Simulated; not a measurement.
MoPt₂ (Immm, No. 71)

Level of theory: PBE (plane waves, PAW).

Settings: plane-wave cutoff 520 eV, no spin polarisation, scalar-relativistic PAW data made under PBE.

Cell (relaxed at this level):

MoPt₂ is taken in the orthorhombic space group Immm (No. 71), Pearson symbol oI6. Lattice parameters: a = 2.7803 Å, b = 3.9721 Å, c = 8.3606 Å, α = 90.00°, β = 90.00°, γ = 90.00°. Mo on 2a sees 2 Mo at 2.780 Å and 10 Pt at 2.782–2.816 Å (cuboctahedral). Pt on 4i is surrounded by 7 Pt at 2.729–2.826 Å and 5 Mo at 2.782–2.816 Å (cuboctahedral). (Neighbours: up to the widest gap in distance over summed covalent radii, below 1.35, at either atom.)
(The calculation used a cell of 3 atoms; values per cell refer to that cell.)

```yaml
volume_per_atom: 15.39 Å³/atom
```

Note: the relaxation could not lower the start's symmetry, so the cell can be a saddle point above a distorted one; the bulk modulus comes from volumes at which shape and atoms were relaxed.

Spin–orbit coupling is not included.

Static lattice: no zero-point or thermal effects.

Cost on a shared machine: very roughly 80 core-minutes.
